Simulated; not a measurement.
CsCl-type HoIr was calculated with PBEsol (PAW).

Run with plane-wave cutoff 500 eV, 16×16×16 k mesh, Fermi–Dirac smearing 0.1 eV, spin-polarised start, scalar-relativistic PAW data made under PBE.

Cell (relaxed at this level):

Space group Pm-3m (No. 221); a = b = c = 3.351 Å, α = β = γ = 90.00°

```
atom  site  symmetry       x       y       z
----  ----  --------  ------  ------  ------
Ho      1a      m-3m  0.0000  0.0000  0.0000
Ir      1b      m-3m  0.5000  0.5000  0.5000
```

**Question.** What does this level give for the magnetic moment (largest site, within a sphere)?

**Answer.** 
- magnetic moment (largest site, within a sphere) = 3.74 μB

The run finds no gap.

Note: the magnetic order was assumed, not searched for or taken from measurement; the 4f shell is treated without U or exact exchange, so its levels and filling can be wrong.

Moments are spin moments.

Spin–orbit coupling is not included.

Static lattice: no zero-point or thermal effects.
